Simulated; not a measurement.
**(Ga,In)As: GaInAs2**

A 16-atom cell of (Ga,In)As started in the zinc blende structure, site fractions Ga 0.500, In 0.500, short-range order -0.17 in the first shell of the mixed sites (0 is random, a negative value favours unlike neighbours), space group Ima2 at the end, an ordered arrangement that its symmetry holds.

The mixing enthalpy is taken against the end members in the zinc blende type, relaxed in the same cell and mesh.

The numbers are results of PBE (plane waves to 420 eV, PAW), not measurements. No spin–orbit coupling; PBE gaps are too small against experiment. Its k-point mesh 4×4×4, Fermi–Dirac width 0.01 eV.

The volume per atom is 26.62 Å³, the As–In bonds is 2.646 Å on average, from 2.628 to 2.677 (16) and the As–Ga bonds is 2.529 Å on average, from 2.480 to 2.557 (16). The mixing enthalpy per site of the mixed sublattice is 49 meV and the departure of the mean lattice parameter from Vegard's line is under 0.15 %, inside the noise of the relaxations. The PBE gap over the mesh and listed points off it is closed or nearly so.

```
CELL_PARAMETERS angstrom
     -0.00179     5.96250     5.97589
      5.97410     0.00000     5.97410
      5.97589     5.96250    -0.00179
ATOMIC_POSITIONS crystal
  In 0.99930 0.00070 0.99930
  In 0.99992 0.99977 0.50054
  In 0.99930 0.50070 0.99930
  Ga 0.99962 0.49998 0.50041
  Ga 0.50041 0.99998 0.99962
  Ga 0.49989 0.00011 0.49989
  In 0.50054 0.49977 0.99992
  Ga 0.49989 0.50011 0.49989
  As 0.14076 0.11984 0.11957
  As 0.13457 0.13487 0.61521
  As 0.11957 0.61984 0.14076
  As 0.13457 0.61535 0.61521
  As 0.61521 0.11535 0.13457
  As 0.61180 0.12937 0.62947
  As 0.61521 0.63487 0.13457
  As 0.62947 0.62937 0.61180
```
